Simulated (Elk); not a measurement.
A self-consistent single point of Pt₃Ti (P1, 4 atoms in the cell) with Elk

Level of theory: PBE, all-electron FP-LAPW, Elk's shipped species files, APW+lo basis with extra local orbitals (Elk 10.2.4).

Input as run:

```
tasks
  0

xctype
  20

rgkmax
  7.5

gmaxvr
  14.0

nxlo
  2

lorbcnd
  .true.

lmaxi
  3

stype
  0

swidth
  0.00367493

scale
  1.889726125

avec
    3.9200000000    0.0000000000    0.0000000000
    0.0000000000    3.9200000000    0.0000000000
    0.0000000000    0.0000000000    3.9200000000

sppath
  'species/'

atoms
  2   : nspecies
  'Ti.in'   : spfname
  1   : natoms; atposl, bfcmt below
  -0.0062980000  0.0137430000  0.0128030000    0.0 0.0 0.0
  'Pt.in'   : spfname
  3   : natoms; atposl, bfcmt below
  0.0102210000  0.4885020000  0.4920370000    0.0 0.0 0.0
  0.4883600000  0.0102460000  0.4928190000    0.0 0.0 0.0
  0.5077170000  0.4875090000  0.0023410000    0.0 0.0 0.0

ngridk
  5 5 5
```

Output (repeated stretches shortened):

```
│ Elk code version 10.2.4 │

All units are atomic (Hartree, Bohr, etc.)

│ Ground-state run starting from atomic densities │

Lattice vectors :
   7.407726410       0.000000000       0.000000000
   0.000000000       7.407726410       0.000000000
   0.000000000       0.000000000       7.407726410

Unit cell volume      :    406.4946204
Brillouin zone volume :   0.6102177028

Muffin-tin inner radius fraction :   0.1000000000E-01

Nuclei treated as point charges

Species :    1 (Ti)
 parameters loaded from : Ti.in
 name : titanium
 nuclear charge    :   -22.00000000
 electronic charge :    22.00000000
 atomic mass :    87256.20310
 muffin-tin radius :    2.400000000
 number of radial points in muffin-tin :    497
 atomic positions (lattice), magnetic fields (Cartesian) :
   1 :   0.00000000  0.00000000  0.00000000    0.00000000  0.00000000  0.00000000

Species :    2 (Pt)
 parameters loaded from : Pt.in
 name : platinum
 nuclear charge    :   -78.00000000
 electronic charge :    78.00000000
 atomic mass :    355605.4398
 muffin-tin radius :    2.479825819
 number of radial points in muffin-tin :    697
 atomic positions (lattice), magnetic fields (Cartesian) :
   1 :   0.01651900  0.47475900  0.47923400    0.00000000  0.00000000  0.00000000
   2 :   0.49465800  0.99650300  0.48001600    0.00000000  0.00000000  0.00000000
   3 :   0.51401500  0.47376600  0.98953800    0.00000000  0.00000000  0.00000000

Total number of atoms per unit cell :    4

Spin treatment :
 spin-unpolarised

Number of Bravais lattice symmetries :   48
Number of crystal symmetries         :    1
Crystal has no inversion symmetry
Complex Hermitian eigensolver will be used

k-point grid :      5     5     5
k-point offset :    0.000000000       0.000000000       0.000000000
k-point set is reduced with full crystal symmetry group
Total number of k-points :      125

Muffin-tin radius times maximum |G+k| :    7.500000000
 using average radius
   [... lines left out ...]
 potential will be trimmed for |G| > 2 gkmax
Constant for pseudocharge density :    9
Radial integration step length :    4

G-vector grid sizes :     35    35    35
Number of G-vectors :    18853

Maximum angular momentum used for
 APW functions                      :    8
 outer part of muffin-tin           :    6
 inner part of muffin-tin           :    3

Total nuclear charge    :   -256.0000000
Total core charge       :    154.0000000
Total valence charge    :    102.0000000
Total excess charge     :    0.000000000
Total electronic charge :    256.0000000

Effective Wigner radius, rₛ :   0.7237280568

Number of empty states         :   16
Total number of valence states :   67
Total number of core states    :  154

Conduction state local-orbitals added automatically
Total number of local-orbitals :  378

Exchange-correlation functional :     20     0     0
 Perdew-Burke-Ernzerhof, Phys. Rev. Lett. 77, 3865 (1996)
 gradient requirement :    1
 generalised gradient approximation (GGA)

Smearing type :    0
 Gaussian
Smearing width :   0.3674930000E-02
Effective electronic temperature (K) :    1160.451112

Mixing type :    3
 Broyden mixing, J. Phys. A: Math. Gen. 17, L317 (1984)

Kohn-Sham potential initialised from atomic data
│ Self-consistent loop started │
│ Loop number : 1 │
 total energy                :     -56137.6751045
│ Loop number : 2 │
 total energy                :     -56144.9053383
RMS change in Kohn-Sham potential (target) :   0.3688605168     (  0.1000000000E-05)
Absolute change in total energy (target)   :    7.230233799     (  0.1000000000E-03)
│ Loop number : 3 │
 total energy                :     -56141.9052030
RMS change in Kohn-Sham potential (target) :   0.4011411408     (  0.1000000000E-05)
Absolute change in total energy (target)   :    1.192576851     (  0.1000000000E-03)
│ Loop number : 4 │
 total energy                :     -56151.3639750
RMS change in Kohn-Sham potential (target) :   0.3424364520     (  0.1000000000E-05)
Absolute change in total energy (target)   :    9.160627717     (  0.1000000000E-03)
│ Loop number : 5 │
 total energy                :     -56157.7176310
RMS change in Kohn-Sham potential (target) :   0.2971328475     (  0.1000000000E-05)
Absolute change in total energy (target)   :    8.643813022     (  0.1000000000E-03)
   [... lines left out ...]
Absolute change in total energy (target)   :   0.3034416426E-02 (  0.1000000000E-03)
│ Loop number : 18 │
 total energy                :     -56194.5049526
RMS change in Kohn-Sham potential (target) :   0.1054043224E-05 (  0.1000000000E-05)
Absolute change in total energy (target)   :   0.1065144374E-02 (  0.1000000000E-03)
│ Loop number : 19 │
 total energy                :     -56194.5048386
RMS change in Kohn-Sham potential (target) :   0.6702850094E-06 (  0.1000000000E-05)
Absolute change in total energy (target)   :   0.3802579013E-03 (  0.1000000000E-03)
│ Loop number : 20 │
 total energy                :     -56194.5048007
RMS change in Kohn-Sham potential (target) :   0.1875330193E-06 (  0.1000000000E-05)
Absolute change in total energy (target)   :   0.1329928855E-03 (  0.1000000000E-03)
│ Loop number : 21 │
 total energy                :     -56194.5048082
RMS change in Kohn-Sham potential (target) :   0.1554086038E-06 (  0.1000000000E-05)
Absolute change in total energy (target)   :   0.2576918632E-04 (  0.1000000000E-03)
Convergence targets achieved

│ Loop number : 22 │

Energies :
 Fermi                       :     0.445220510012
 sum of eigenvalues          :     -34479.8112424
 electron kinetic            :      64190.9970823
 core electron kinetic       :      61650.7493089
 Coulomb                     :     -119270.899223
 Coulomb potential           :     -97213.1361776
 nuclear-nuclear             :     -4299.82081195
 electron-nuclear            :     -132729.020645
 Hartree                     :      17757.9422337
 Madelung                    :     -70664.3311344
 xc potential                :     -1457.67214714
 exchange                    :     -1099.31596531
 correlation                 :     -15.2866755914
 total energy                :     -56194.5047818

Density of states at Fermi energy :    42.39096740
 (states/Hartree/unit cell)

Estimated indirect band gap :   0.2789354083E-02
 from k-point     16 to k-point     16
Estimated direct band gap   :   0.2789354083E-02
 at k-point     16

Charges :
 core                        :    154.0000000
 valence                     :    102.0000000
 interstitial                :    6.087146457
 muffin-tins (core leakage)
  species :    1 (Ti)
   atom    1                 :    20.34325323     (  0.5324718444E-09)
  species :    2 (Pt)
   atom    1                 :    76.52430241     (  0.8411654031E-03)
   atom    2                 :    76.52533325     (  0.8414054027E-03)
   atom    3                 :    76.51996466     (  0.8407772430E-03)
 total in muffin-tins        :    249.9128535
 total calculated charge     :    255.9889858
 total charge                :    256.0000000
 error                       :   0.1101421035E-01

│ Self-consistent loop stopped │
```

The run converged in 22 iterations. The count includes the last loop, which Elk runs after its targets are met.

The starting cell has typed, rounded lattice constants, without a prior relaxation at this level. Its atoms were displaced at random from the sites of space group no. 221. Spin-orbit coupling is off. Spin polarisation is off. Values depend on the basis (sphere radii, cutoffs, local orbitals), which need not be converged. The log's line on a gap gives a spacing of levels on this mesh, which the program prints for metals too.

Cost on one core of a shared machine: roughly 7 min.
